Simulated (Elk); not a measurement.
Elk 10.2.4 runs on several systems. Levels: (1) DFT, PBE, all-electron FP-LAPW, Elk's shipped species files; (2) DFT, PBE, spin-polarised, all-electron FP-LAPW, Elk's shipped species files. Common settings: task = ground state, xctype = 20, maxscl = 100, mixtype = 3 (default), mixsdb = 5 (default), broydpm = [0.4, 0.15] (default), rgkmax = 7 (default), empty states an atom (nempty) = 4 (default), epspot (Hartree) = 1e-06 (default), epsengy (Hartree) = 0.0001 (default).

One run each, counts alone.

```tsv
no.	system	kind	level	swidth	ngridk	spinpol	reducebf	cell edges (Å)	k-points after symmetry	largest matrix size	valence states	layout	self-consistent loops
1	a generated cell (prototype structure at a guessed volume, not a measured phase) of TiGe2 (space group Fm-3m), 3 atoms	compound, bulk	(1)	0.001 Hartree	6×6×6	not set	not set	4.5×4.5×4.5	16	233	32	4 threads, 1 BLAS thread	16
2	a generated cell (prototype structure at a guessed volume, not a measured phase) of NaNb2 (space group P1 as run) (Nb4Na2), 6 atoms	metal, bulk	(1)	0.004 Hartree	6×6×6	not set	not set	5.6×5.6×5.6	216	430	59	4 threads, 1 BLAS thread	21
3	a generated cell (prototype structure at a guessed volume, not a measured phase) of Ce3Ir (space group Pm-3m), 4 atoms, spin-polarised from a ferromagnetic start	metal, bulk, spin-polarised	(2)	0.004 Hartree	6×6×6	true	0.5	4.7×4.7×4.7	20	287	98	4 threads, 1 BLAS thread	35
4	a generated cell (prototype structure at a guessed volume, not a measured phase) of GdAgO2 (space group R-3m), 4 atoms, spin-polarised from a ferromagnetic start	compound, bulk, spin-polarised	(2)	0.004 Hartree	8×8×8	true	0.5	6.2×6.2×6.2	65	307	82	4 threads, 1 BLAS thread	21
5	a generated cell (prototype structure at a guessed volume, not a measured phase) of GeW (space group I4_1md), 4 atoms	compound, bulk	(1)	0.001 Hartree	8×8×8	not set	not set	6.4×6.4×6.4	100	294	58	4 threads, 1 BLAS thread	17
6	a generated cell (prototype structure at a guessed volume, not a measured phase) of TlBi (space group P3_221) (Tl3Bi3), 6 atoms	metal, bulk	(1)	0.004 Hartree	6×6×2	not set	not set	5.3×5.3×12.1	20	630	75	4 threads, 1 BLAS thread	16
```

Changes, each made alone in every run:
A. mixsdb: 5 (default) → 3

**Question.** Where does each change help in self-consistent loops, and where does it hurt (bar: 25 % and three or more)?

**Answer.** 
- A helps for no system and costs for 2, 3; within the bar: 1, 4, 5, 6.

```csv
no.,before,A (ratio)
1,16,15 (0.94)
2,21,29 (1.4)
3,35,49 (1.4)
4,21,22 (1.0)
5,17,17 (1.0)
6,16,15 (0.94)
```

Pairs with a ratio agree in their result (bars such as 2.0 meV/atom in energy, 0.050 μB in site moment sizes).
